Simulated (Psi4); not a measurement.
Psi4 1.11, TPSS/def2-svp: Zr(Br)2(OH)2 ([OH][Zr]([OH])([Br])[Br]), 7 atoms. The geometry is a generated start, not checked to be a minimum at this level.

| Item | Result |
|---|---|
| task | gradient |
| method | tpss |
| basis | def2-svp |
| memory | 7 GB |
| scf_type | df (default) |
| guess | auto, which took SAD (default) |
| diis_max_vecs | 10 (default) |
| scf_initial_accelerator | adiis (default) |
| e_convergence | 1e-08 (default) |
| d_convergence | 1e-08 (default) |
| effective core potentials | those of the basis set, past Kr |
| basis functions (reference run) | 133 |
| grid points (reference run) | 1291639 |

```xyz
7

Zr     0.1851     0.0127     0.0899
Br     2.3213    -0.3994    -1.1204
Br     1.1146     0.5816     2.3302
O     -0.5083     1.5337    -0.6787
H     -1.0088     2.0868    -1.2832
O     -0.6942    -1.5925     0.2836
H     -1.4097    -2.2228     0.3786
```

The reference run has dft_radial_points = 200, dft_spherical_points = 974, dft_pruning_scheme = none (default); it is not itself proven converged. Each setting ran once; only counts and results are compared.

Settings tried, all else as in the reference:
- dft_radial_points = 25, dft_spherical_points = 50
- dft_radial_points = 35, dft_spherical_points = 110
- dft_radial_points = 99, dft_spherical_points = 590
- dft_radial_points = 99, dft_spherical_points = 590, dft_pruning_scheme = treutler
- dft_radial_points = 99, dft_spherical_points = 590, dft_pruning_scheme = robust
- dft_radial_points = 150, dft_spherical_points = 770
- dft_radial_points = 75 (default), dft_spherical_points = 302 (default), dft_pruning_scheme = treutler
- dft_radial_points = 75 (default), dft_spherical_points = 302 (default)
- dft_radial_points = 50, dft_spherical_points = 194
- dft_radial_points = 75 (default), dft_spherical_points = 302 (default), dft_pruning_scheme = robust
- dft_radial_points = 75 (default), dft_spherical_points = 434

### Question
Which of these stay within 1.0 meV/atom in energy, 10 meV/Å in forces (largest component) of the reference run?

### Answer
Within it: dft_radial_points = 150, dft_spherical_points = 770; dft_radial_points = 99, dft_spherical_points = 590; dft_radial_points = 99, dft_spherical_points = 590, dft_pruning_scheme = robust; dft_radial_points = 99, dft_spherical_points = 590, dft_pruning_scheme = treutler. At the edge (between 0.75 and 1.33 times the tolerance): dft_radial_points = 75 (default), dft_spherical_points = 434. Outside: dft_radial_points = 75 (default), dft_spherical_points = 302 (default), dft_pruning_scheme = robust; dft_radial_points = 75 (default), dft_spherical_points = 302 (default); dft_radial_points = 75 (default), dft_spherical_points = 302 (default), dft_pruning_scheme = treutler; dft_radial_points = 50, dft_spherical_points = 194; dft_radial_points = 35, dft_spherical_points = 110; dft_radial_points = 25, dft_spherical_points = 50.

| setting | grid points | energy against the reference | difference in forces (largest component) |
|---|---|---|---|
| the reference | 1291639 | — | — |
| dft_radial_points = 150, dft_spherical_points = 770 | 768676 | −0.015 meV/atom | 2.1 meV/Å |
| dft_radial_points = 99, dft_spherical_points = 590 | 391017 | +0.029 meV/atom | 4.0 meV/Å |
| dft_radial_points = 99, dft_spherical_points = 590, dft_pruning_scheme = robust | 290977 | +0.029 meV/atom | 4.0 meV/Å |
| dft_radial_points = 99, dft_spherical_points = 590, dft_pruning_scheme = treutler | 232081 | −0.059 meV/atom | 4.5 meV/Å |
| dft_radial_points = 75 (default), dft_spherical_points = 434 | 218379 | +0.15 meV/atom | 11 meV/Å |
| dft_radial_points = 75 (default), dft_spherical_points = 302 (default), dft_pruning_scheme = robust | 111648 | +0.19 meV/atom | 31 meV/Å |
| dft_radial_points = 75 (default), dft_spherical_points = 302 (default) | 152312 | +0.19 meV/atom | 31 meV/Å |
| dft_radial_points = 75 (default), dft_spherical_points = 302 (default), dft_pruning_scheme = treutler | 94224 | +0.12 meV/atom | 31 meV/Å |
| dft_radial_points = 50, dft_spherical_points = 194 | 66043 | −15 meV/atom | 150 meV/Å |
| dft_radial_points = 35, dft_spherical_points = 110 | 26355 | −220 meV/atom | 450 meV/Å |
| dft_radial_points = 25, dft_spherical_points = 50 | 8554 | +820 meV/atom | 1200 meV/Å |

Total energies are compared; such shifts often cancel in part in energy differences. The gradients leave out the derivatives of the grid weights. No test of the SCF solution's stability was run. The tolerance is a choice made for this comparison.
